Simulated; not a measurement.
## BaHfO3: stress against strain

BaHfO3 (cubic perovskite, Pm-3m, 14.884 Å³/atom at rest) under an equal strain ε in the (001) plane with the normal axis free, as in a coherent film. PBE in a plane-wave DFT program (PAW, default set), 420 eV, 8×8×8 Γ-centred mesh, Fermi-Dirac smearing 0.05 eV; ions are relaxed within the symmetry of each cell. Stress is positive for a compressed cell.

Here s stands for strain and y for stress xx.

```csv
strain (%),stress xx (GPa)
-1.20,4.43
-0.60,2.14
0.00,-0.01
0.60,-2.01
1.20,-3.89
3.00,?
```

### Question
Using a straight line, estimate the missing y at s = 3.00 from the other rows, showing the fit.

### Answer
Means: s 0, y 0.132. About the means, the sum of products is -12.474 and the sum of squares of s is 3.6000; the slope is their ratio. Least squares gives y = 0.132 - 3.4650·s. Residuals (row less fit): 0.140, -0.071, -0.142, -0.063, 0.136; standard error 0.150 (degrees of freedom: 3). The slope gives the biaxial elastic modulus of this plane = 346 ± 8 GPa. At the withheld row, y = 0.132 - 3.4650 × 3.0 = -10.263 GPa. The calculation gives -8.83 GPa, 1.433 GPa above the prediction (10.8 % of the range of y in the table). The row lies outside the fitted rows, so this is an extrapolation. From the scatter of the fitted rows alone, a prediction at this place has a standard error of 0.288 GPa, so the miss is 5.0 times that.

One order more, fitted to all 11 runs of the series, follows each within 0.05, so the miss is the next term of a smooth law. The primitive cell can neither tilt nor turn polar against its symmetry, as such crystals can under strain. Rows are the converged runs of the series near zero and its far end; series whose fitted rows scatter by over a few per cent of the range, as at a crossing or softening among them, aren't shown in this form. Most that stay on the fit to the last digits aren't either.
